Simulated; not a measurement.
**SiO2 (C2/c, No. 15; start mp-12787): band gap by level of theory**

No measured value is used here.

```csv
level (code),value (eV),cell (Å³/atom)
LDA,5.86,12.09
PBE,5.62,13.82
PBEsol,5.70,13.03
PBE-D3(BJ),5.84,12.59
PBE-D4,5.84,12.54
r²SCAN,6.59,12.65
r²SCAN-D4,6.69,12.29
r²SCAN+rVV10,6.63,12.14
HSE06,7.77,12.65
```

Computed values are for a static lattice.  LDA, PBE, PBEsol, PBE-D3(BJ), PBE-D4, r²SCAN, r²SCAN-D4, r²SCAN+rVV10, HSE06: the gap is read on the k mesh or supercell of the run alone and can be too large. LDA, PBE, PBEsol, PBE-D3(BJ), PBE-D4, r²SCAN, r²SCAN-D4, r²SCAN+rVV10: the relaxation could not lower the start's symmetry, so the cell can be a saddle point above a distorted one. Values are at the level's own equilibrium cell; HSE06 at the r²SCAN cell. K meshes differ between the levels. The program's density-functional and Hartree–Fock values are scalar-relativistic unless marked +SOC, with PAW data made under PBE.

A start named mp-… is a Materials Project structure, which can be a computed phase never made.

The program is an electronic-structure code.
